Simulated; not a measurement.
Worked calculations on one periodic cell of amorphous Sn12Sb12S36: Sn12Sb12S36, 60 atoms, volume 1531.3 Å³, made by a melt-quench on the CHGNet potential and relaxed with DFT. It is a model cell: composition and starting density were chosen by hand, and all elements were melted together. Cycles of charging were run to anneal it. Calculation: PBE-D3(BJ), scalar-relativistic without spin-orbit coupling (plane waves to 420 eV, PAW). Sampling: a 2×2×2 Γ-centred mesh; Fermi-Dirac width 0.05 eV; no spin polarisation. Its volume was relaxed, its shape was free, and it stands at a mean pressure of 0.0 GPa with stress components up to 0.1 GPa; the relaxation ran on one k-point at (1/4, 1/4, 1/4). Its density went from a set 3.92 to 4.38 g/cm³. The cell is small and was quenched far faster than a real film, so it is one sample of the glass.

Four energies for an added electron at PBE on one k-point at (1/4, 1/4, 1/4) (charged cells in a uniform background, spin-polarised): neutral at the neutral geometry -182610.669 eV; charged at the neutral geometry -182602.913 eV; charged and relaxed -182603.063 eV; neutral at the charged geometry -182610.484 eV.

### Question
Find the two relaxation energies and their sum, the reorganisation energy.

### Answer
On charging: -182602.913 − (-182603.063) = 0.150 eV. On discharging: -182610.484 − (-182610.669) = 0.185 eV. The sum is 0.335 eV. The carrier's level spreads over 18 of the 60 atoms' worth, which is wide, but the sum is not small, so it counts as at most partly localised. Its largest share is on one Sn atom with neighbours S 2.54 Å, S 2.54 Å, S 2.55 Å, S 2.62 Å, S 2.63 Å, S 2.69 Å (neutral geometry). The values are uncorrected: the image energy of a point charge in this cell, 2.84 × 14.40 / (2 × 11.5) = 1.8 eV before screening, is screened by electrons alone at the fixed geometry and by ions too after relaxing, and the carrier can be spread before it relaxes, so each term can be off by up to that value times 1/ε∞, some tenths of an eV. PBE's self-interaction favours spread-out carriers, so a hybrid can localise more.

Four energies for a hole at PBE on one k-point at (1/4, 1/4, 1/4) (charged cells in a uniform background, spin-polarised): neutral at the neutral geometry -182610.669 eV; charged at the neutral geometry -182617.243 eV; charged and relaxed -182617.288 eV; neutral at the charged geometry -182610.606 eV.

### Question
Find the two relaxation energies and their sum, the reorganisation energy.

### Answer
On charging: -182617.243 − (-182617.288) = 0.045 eV. On discharging: -182610.606 − (-182610.669) = 0.063 eV. The sum is 0.108 eV. The carrier's level spreads over 34 of the 60 atoms' worth, more than a fifth of the atoms or a third of the atoms of its main element (six at least), and the sum is small, so it counts as a band carrier, whose relaxation energy shrinks as the cell grows. PBE's self-interaction favours spread-out carriers, so a hybrid can localise more.
